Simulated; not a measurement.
Worked sum: formation energy of CuI (wurtzite, P6₃mc) from the elements

Subject: the formation energy of CuI (wurtzite, P6₃mc) from the elements. Reaction: I (Cmce) + Cu (fcc) → CuI (wurtzite). Negative: the products are lower in energy. The value is per atom of the solid.

CuI (wurtzite, P6₃mc), 4 atoms in the cell, strained: lattice held at the given values; this is a cell whose start was taken from, or built on, an entry of a structure database, and that this text hasn't matched to a measured one; spin state with PBE: run without spin. Conventional cell: a = 4.244 Å, b = 4.244 Å, c = 6.988 Å, α = 90.00°, β = 90.00°, γ = 120.00°.

Setting: static, neutral cells (PAW) whose structures rest at the PBE+D3(BJ) level. The program runs with its PAW set soft_1. Other levels take these structures. The lattices are those relaxed with PBE+D3(BJ) or held as stated, so at other levels the solids can be strained, which adds to the spread. A dispersion term (D3(BJ), or D4 for r2SCAN) was computed beside these levels and is taken off wherever the name lacks it. Space groups of crystals are read within 0.01 Å. The runs are scalar-relativistic, without spin-orbit coupling. No Hubbard U is applied.

Total energies of the cells in eV, at zero smearing width. They compare only within one column; the weights balance every element.

```csv
cell,atoms,weight,r2SCAN,LDA
CuI (wurtzite),4,+2,-28319.50201,-27823.65952
I (Cmce),4,−1,-30112.39467,-29423.71168
Cu (fcc),1,−4,-6631.25253,-6555.71395
```

r2SCAN: 2 × (-28319.50201) − (-30112.39467) − 4 × (-6631.25253) = -1.599 eV; dividing by 8 atoms gives -0.20 eV/atom.

LDA: 2 × (-27823.65952) − (-29423.71168) − 4 × (-6555.71395) = -0.752 eV; dividing by 8 atoms gives -0.09 eV/atom.

What follows from the r2SCAN value: A formula unit of CuI has 2 atoms, so it forms with -0.1999 × 2 = -0.400 eV, or -38.6 kJ/mol at 96.485 kJ/mol per eV.
